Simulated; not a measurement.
The reference is TiTe2 in the CdI2 type structure (space group P-3m1, No. 164; a = 3.784 Å, c = 6.602 Å; layered, stacked along the Cartesian z axis).

The other end (x = 1) is TiSb2 in the CdI2 type structure (space group P-3m1, No. 164; a hypothetical phase, not in the database extracts checked; layered, stacked along the Cartesian z axis): 22.85 Å³/atom, gap zero; this end may not be an ambient phase.

Method: r2SCAN+rVV10, PAW, 500 eV (without spin-orbit coupling).

Perturbation: Sb replaces 50.0 % of the Te, ordered in a cell of 6 atoms (starting symmetry P-3m1) and fully relaxed.

Starting cell:

```xyz
6
Lattice="-1.8392 -3.1856 0.0000 -1.8392 3.1856 0.0000 0.0000 0.0000 -12.8350" Properties=species:S:1:pos:R:3 pbc="T T T"
Ti     0.0000     0.0000     0.0000
Ti     0.0000     0.0000    -6.4175
Te    -1.8392    -1.0619   -11.1867
Sb    -1.8392    -1.0619    -4.7692
Sb    -1.8392     1.0619    -8.0658
Te    -1.8392     1.0619    -1.6483
```

**Question.** What does the calculation give for the mixing energy and mean first-shell distances after the change?

**Answer.** The mixing energy amounts to +0.03 eV/atom (to 0.01 eV only: unlike meshes or grids) (against an end that may be hypothetical); the mean first-shell distances comes out as Te–Ti 2.750 Å (end compound 2.765 Å), Sb–Ti 2.782 Å (end compound 2.799 Å).

Each cell is one ordered arrangement of few atoms, which overstates ordering effects compared with a random alloy. No phonon test of stability was made. The final runs are not spin-polarised. TiSb2 has a high density of states at the Fermi level and may be magnetic at this level.
